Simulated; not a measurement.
Take GaSe in the beta-GaS type structure (space group P6_3/mmc, No. 194; a = 3.753 Å, c = 16.118 Å; layered, stacked along the Cartesian z axis) as the base.

Calculations: r2SCAN+rVV10, spin-orbit coupling left out, earlier PAW set.

One change was made to it. Results:

The shortest interatomic distance shrinks by 0.021 Å, from 2.432 Å to 2.411 Å; the c/a ratio shrinks by 0.101 (4.295 → 4.194).

Problem. Name the change that was made.
(A) pressure 0.9 GPa
(B) pressure 2.1 GPa
(C) pressure 30 GPa
(D) pressure −1 GPa
(E) pressure 9 GPa

Solution. B, pressure 2.1 GPa. For comparison, the shortest interatomic distance in the other runs: pressure 9 GPa gives 2.355 Å; pressure 0.9 GPa gives 2.423 Å; pressure 30 GPa gives 2.245 Å; pressure −1 GPa gives 2.443 Å.

The mesh was chosen for an insulator and is coarse for the gapless case. Load acts through the strain it causes; cell and atoms are relaxed under it. No phonon test of stability was made. No other phases were tried under pressure. All final runs are without spin polarisation.
